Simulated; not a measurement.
Sn on the Al site (Sn_Al) in corundum (start: the Al site; 120-site cell, 2×2×2 Γ-centred sampling). Computed with PBE, PAW (plane waves to 420 eV). Total energies of the localised charge states, counted from that of charge +1, and their image corrections (point charge with alignment); the host's valence-band maximum lies at 7.358 eV on the cells' energy zero and its gap is 5.85 eV.

```
charge         moment (μB)  E − E(first) (eV)  correction (eV)
------  ------------------  -----------------  ---------------
+1      not spin-polarised              0.000            0.375
0                      1.0             12.165            0.000
−1      not spin-polarised             23.885           -0.012
```

### Question
Derive the transition levels above the valence-band maximum and say which of them are thermodynamic.

### Answer
A level is the Fermi energy at which two charges have equal formation energy: ε(q/q′) = [E(q′) + corr(q′) − E(q) − corr(q)] / (q − q′) − E_VBM.
ε(+1/0) = [(12.165 + 0.000) − (0.000 + 0.375)] / 1 − 7.358 = 4.43 eV
ε(0/−1) = [(23.885 + -0.012) − (12.165 + 0.000)] / 1 − 7.358 = 4.35 eV
Charge 0 lies above the lower envelope where its neighbours cross, so the level that counts is ε(+1/−1) = [(23.885 + -0.012) − (0.000 + 0.375)] / 2 − 7.358 = 4.39 eV.
Thermodynamic levels at least 0.1 eV inside the gap: (+1/−1) at 4.39 eV. Levels hold to tenths of an eV in this cell, while (+1/0) and (0/−1) lie closer together than that. The computed order makes charge 0 unstable, but a narrow range in which it is stable can't be ruled out. Only the charges listed were compared. Flagged in the runs: a host whose relaxation on this sampling wasn't shown to rest, a strain field that reaches the edge of the cell.
